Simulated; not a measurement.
# Sc: response to strain

Take Sc in the hcp (Mg type) structure (space group P6_3/mmc, No. 194; a = 3.318 Å, c = 5.186 Å; relaxed with 0.1 eV smearing) as the base. Axes: x lies along a and z along c of the hexagonal cell.

Strains are applied to the cell and any free atomic positions relax.

The values are results of Kohn–Sham DFT with the PBE functional, run with PAW and 420 eV plane waves, no spin-orbit coupling, not measurements.

Candidates:
(a) tensor shear ε_xz = +1.14 %
(b) tensor shear ε_xz = +0.29 %
(c) tensor shear ε_xz = +2.00 %
(d) tensor shear ε_xz = +1.71 %

Notes on the quantities. energy relative to the base: free energy F.

Q: Order them by energy relative to the base, lowest first.

A: (b) tensor shear ε_xz = +0.29 % (+0.1 meV/atom), (a) tensor shear ε_xz = +1.14 % (+1.2 meV/atom), (d) tensor shear ε_xz = +1.71 % (+2.7 meV/atom), (c) tensor shear ε_xz = +2.00 % (+3.7 meV/atom)

No phonon test of stability was made. The final runs are not spin-polarised.
